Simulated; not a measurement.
**Migration barriers: P vacancy in zinc-blende BP, charge state +1**

System: P vacancy in zinc-blende BP (charge state +1). These are PBE, PAW (plane waves to 420 eV) values and carry that method's errors.

Settings: 64 host sites, the relaxed PBE lattice, a 2×2×2 k-point mesh shifted by half a step, smearing 0.01 eV, spin-restricted, no image-charge correction. No zero-point or tunnelling terms. The charge state is imposed; whether it is stable for some Fermi level was not computed. Forms of the defect that were not tried may lie lower.

Barriers: single points on a 3×3×3 k-point mesh shifted by half a step at the bands' geometries (they differ from the bands' own by roughly 0.05 eV, and are uncertain by about as much).

```tsv
Route	Start site over the lowest site run (eV)	Hop (Å)	Forward barrier (eV)	Backward barrier (eV)	Neighbours at the start	Neighbours at the saddle	Saddle order	Forward, on the band's own sampling (eV)
one B neighbour of the other sublattice jumps into the vacancy and becomes an antisite	0.00	2.56	2.47	2.07	3 P at 1.92 Å	B at 2.20, 2 B at 2.21; 2 P at 2.57, P at 2.58 Å	not checked, on a symmetry element	2.53
```

Paths come from climbing-image nudged elastic band runs.  A band can be held on a symmetry element, so unchecked saddle points there may be too high. A further band (one P atom jumps into the vacancy from a nearby P site, 3.19 Å) gave 4.62 eV forward on its own sampling, 4.62 eV above the lowest site run, and 4.74 eV forward on the 3×3×3 mesh, so it depends more on the k-point mesh than the hop in the table.
